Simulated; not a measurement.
**VN under a change: x(Sb) = 0.25, 8 atoms, Cmmm**

The parent structure is VN in the rock salt structure (space group Fm-3m, No. 225; a = 4.0731 Å).

The other end (x = 1) is SbN in the rock salt structure (space group Fm-3m, No. 225; a hypothetical phase, not in the database extracts checked): 14.92 Å³/atom, gap zero; this end may not be an ambient phase.

It is then changed as follows: a fraction x = 0.25 of the V sites is given to Sb, ordered in a cell of 8 atoms (starting symmetry Cmmm) and fully relaxed.

Calculations: PBEsol (PAW; 420 eV plane waves; no spin-orbit coupling). Settings: 9×9×16 k-points, 0.05 eV Fermi–Dirac smearing, for the changed cell.

The volume per atom goes up by 1.46 Å³ (8.45 Å³ → 9.91 Å³) and the density rises by 0.542 g/cm³, from 6.38 g/cm³ to 6.93 g/cm³. The shortest interatomic distance rises by 0.0225 Å to 2.059 Å and the band gap is still zero. The magnetic state changes from non-magnetic to ferrimagnetic and the largest site moment goes from zero to 0.83 μB. The mixing energy amounts to +0.34 eV/atom (to 0.01 eV only: unlike meshes or grids) (against an end that may be hypothetical) and the mean first-shell distances comes out as V–N 2.124 Å (end compound 2.037 Å), Sb–N 2.227 Å (end compound 2.462 Å).

Final structure:

```
CELL_PARAMETERS angstrom
      3.08242    -4.31093     0.00000
      3.08242     4.31093     0.00000
      0.00000     0.00000     2.98258
ATOMIC_POSITIONS crystal
  N  0.73032 0.73032 0.00000
  N  0.25688 0.74312 0.50000
  N  0.74312 0.25688 0.50000
  N  0.26968 0.26968 0.00000
  V  0.00000 0.50000 0.00000
  V  0.50000 0.50000 0.50000
  Sb 0.00000 0.00000 0.50000
  V  0.50000 0.00000 0.00000
```

The magnetic state is the one reached from the starting moments; the real material's order can differ, and small cells can't hold many antiferromagnetic ones. Each cell is one ordered arrangement of few atoms, which overstates ordering effects compared with a random alloy. Spin-orbit coupling, missing from the scalar runs, can matter with Sb. Stability against distortions was not tested. The starting moment on V vanished in the parent VN, while the x(Sb) = 0.25 cell stayed magnetic and ended ferrimagnetic. Spin-polarised in the final run: V3SbN4; the other runs are not. The zero or small gap of SbN can change with the level of theory.
